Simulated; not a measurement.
## Response to strain in BeS

Consider BeS in the zinc blende structure (space group F-43m, No. 216; a = 4.8761 Å). Axes: x, y, z lie along the cube axes.

Strains are applied to the cell and any free atomic positions relax; under biaxial strain the out-of-plane vector relaxes too.

Level of theory: PBE/PAW, no spin-orbit coupling.

Candidates:
(a) biaxial strain −1.25 %, plane normal [111], relaxed out of plane
(b) biaxial strain +1.25 %, plane normal [111], relaxed out of plane
(c) biaxial strain −1.67 %, plane normal [111], relaxed out of plane
(d) biaxial strain +2.50 %, plane normal [111], relaxed out of plane

Base values:

The band gap comes out as 3.15 eV.

Question: Order them by band gap, lowest first.

Answer: (c) biaxial strain −1.67 %, plane normal [111], relaxed out of plane (3.01 eV), (a) biaxial strain −1.25 %, plane normal [111], relaxed out of plane (3.05 eV), (d) biaxial strain +2.50 %, plane normal [111], relaxed out of plane (3.08 eV), (b) biaxial strain +1.25 %, plane normal [111], relaxed out of plane (3.11 eV)

Stability against distortions was not tested.
